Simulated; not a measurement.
A junction of SrTe and NaI (rock salt type) with the (001) plane, the lattice of NaI, plain interfaces has a valence offset of -1.59 eV and a conduction offset of +0.65 eV (NaI less SrTe; cell of 6/6 layers).

Plane-wave PAW runs of the program at 420 eV without spin–orbit coupling: superlattices relaxed at PBE give the line-up of the potential, and HSE06 the edges of the strained bulks, on coarser meshes and at the points of PBE's edges. Conduction edges are the lowest valleys, and lattices are PBE's, which mostly lie over measured ones. Materials are held in the type named, stable or not, and perovskites are cubic and untilted by symmetry.

The pair is picked from cases where an offset moves by 0.05 eV or more; larger jumps than 0.2 eV per 1 % of strain, or 0.6 eV, are left out as doubtful line-ups.

### Question
How do they change on going to the (110) plane (cell of 7/7 layers)?

### Answer
The valence offset moves by -0.17 eV to -1.76 eV, and the conduction offset moves by -0.09 eV to +0.56 eV.
